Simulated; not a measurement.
Consider Re-vacancy pair (Re on one host Cu site, one Cu site vacant) in fcc Cu, neutral cell. The step: Re and the vacancy change places (Re-vacancy distance between ideal sites 2.57 Å throughout); the atom moves 2.46 Å along (0.00, 0.48, 0.48) of the unit cell; the moving atom starts with neighbours 4 Cu at 2.55, 2 Cu at 2.58, 5 Cu at 2.61 Å and ends with 4 Cu at 2.55, 2 Cu at 2.58, 5 Cu at 2.61 Å. DFT values are from the program (plane-wave PAW, 420 eV unless said) in a cell of 32 host sites, spin-restricted, static, with no finite-size correction. Forms of the defect that were not tried may lie lower. For the PBE band: the saddle point's order was not checked, and it lies on a symmetry element of the cell, where a band can be held.

| Level | Forward barrier (eV) | Cost of the band or of the saddle's single point |
|---|---|---|
| CHGNet universal potential (has no charge state), its own band | 0.87 | - |
| PBE, a 2×2×2 k-point mesh shifted by half a step, band relaxed | 1.28 | around 13 core-minutes (rough) |
| PBE, a 4×4×4 k-point mesh shifted by half a step, same geometries | 1.27 | about 6 core-minutes (a rough figure) |
| r2SCAN at 500 eV, a 2×2×2 k-point mesh shifted by half a step, same geometries | 1.35 | around 2.5 core-minutes (rough) |

The program is a code for electronic structure.
